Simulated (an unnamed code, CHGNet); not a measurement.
Lattice parameter a of HgTe (P3₂21, No. 154, 6 atoms in the cell; start mp-1071269; a measured phase of this formula has another space group) at several levels of theory

No measured value is used here.

| level (code) | value (Å) |
|---|---|
| CHGNet-r²SCAN | 4.607 |
| LDA (unnamed code) | 4.438 |
| PBE (unnamed code) | 4.736 |
| PBEsol (unnamed code) | 4.514 |
| PBE-D4 (unnamed code) | … |

Task: What belongs in the gaps?

Result: 
- PBE-D4 (unnamed code), value (Å): 4.521

Density-functional levels without +SOC have no spin–orbit coupling. CHGNet-r²SCAN: the cell has another shape than the first-principles one, perhaps another minimum in the same group. CHGNet-r²SCAN, LDA, PBE, PBEsol, PBE-D4: the relaxation could not lower the start's symmetry, so the cell can be a saddle point above a distorted one. The unnamed code's density-functional and Hartree–Fock values are scalar-relativistic unless marked +SOC, with PAW data made under PBE.

Machine-learned potentials (CHGNet-r²SCAN) are trained on DFT data: a solid inside that data is no test of them.

A start named mp-… is a Materials Project structure, which need not be a measured phase.
